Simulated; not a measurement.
# CrAgSe2, response to strain

The parent structure is CrAgSe₂ (space group R3m, No. 160; ferromagnetic).

```yaml
crystal:
  lattice:
    - [1.84057, 1.06265, 6.89271]
    - [-1.84057, 1.06265, 6.89271]
    - [0.00000, -2.12531, 6.89271]
  atoms:
    - { symbol: Cr, position: [0.99961, 0.99961, 0.99961] }
    - { symbol: Ag, position: [0.84995, 0.84995, 0.84995] }
    - { symbol: Se, position: [0.72895, 0.72895, 0.72895] }
    - { symbol: Se, position: [0.26570, 0.26570, 0.26570] }
```

Cartesian axes are those of the cell as printed.

Strains are applied to the cell and any free atomic positions relax; under biaxial strain the out-of-plane vector relaxes too.

The values are results of plane-wave PAW DFT at the PBEsol level (unnamed code 420 eV), spin-orbit coupling left out, not measurements.

Notes on the quantities. energy relative to the base: free energy F; pressure: mean of the normal stresses, compression positive. Gap character: the biaxial runs use a different choice of primitive vectors from the cell printed above, so their k coordinates can't be compared directly with the base's, and the different numbers don't mean that the band edges moved.

```tsv
case	volume per atom	gap character	energy relative to the base	space group	pressure
base	20.22 Å³	indirect, L–Γ (77 % along) → k = (0.200, 0.200, -1/2) in the run's primitive reciprocal basis	0 meV/atom	R3m (No. 160)	0.00 GPa
biaxial strain +0.96 %, plane normal [001], relaxed out of plane	20.45 Å³	indirect, k = (0, 0.100, 0) in the run's primitive reciprocal basis → k = (0, 0.300, 0.200) in the run's primitive reciprocal basis	+1.1 meV/atom	R3m (No. 160)	-0.58 GPa
biaxial strain +2.06 %, plane normal [001], relaxed out of plane	20.70 Å³	indirect, k = (0, 0.100, 0) in the run's primitive reciprocal basis → k = (0, 0.300, 0.200) in the run's primitive reciprocal basis	+4.8 meV/atom	R3m (No. 160)	-1.22 GPa
isotropic strain −1.03 %	19.60 Å³	indirect, L–Γ (77 % along) → k = (0.200, 0.200, -1/2) in the run's primitive reciprocal basis	+5.0 meV/atom	R3m (No. 160)	2.7 GPa
uniaxial strain ε_xx = +0.48 %	20.32 Å³	indirect, Γ–C (13 % along) → k = (0.200, -1/2, 0.200) in the run's primitive reciprocal basis	+0.2 meV/atom	Cm (No. 8)	(withheld)
tensor shear ε_xy = +0.69 %	20.22 Å³	indirect, k = (0.100, 0, 0) in the run's primitive reciprocal basis → k = (-1/2, 0.200, 0.200) in the run's primitive reciprocal basis	+0.3 meV/atom	P1 (No. 1)	0.0 GPa
```

### Question
What belongs in the blanks?

### Answer

- uniaxial strain ε_xx = +0.48 %, pressure: -0.3 GPa

The magnetic state is the one reached from the starting moments; the real material's order can differ, and small cells can't hold many antiferromagnetic ones. Whether these cells are dynamically stable was not tested. Labels are those of the standard path for the cell's own space group.
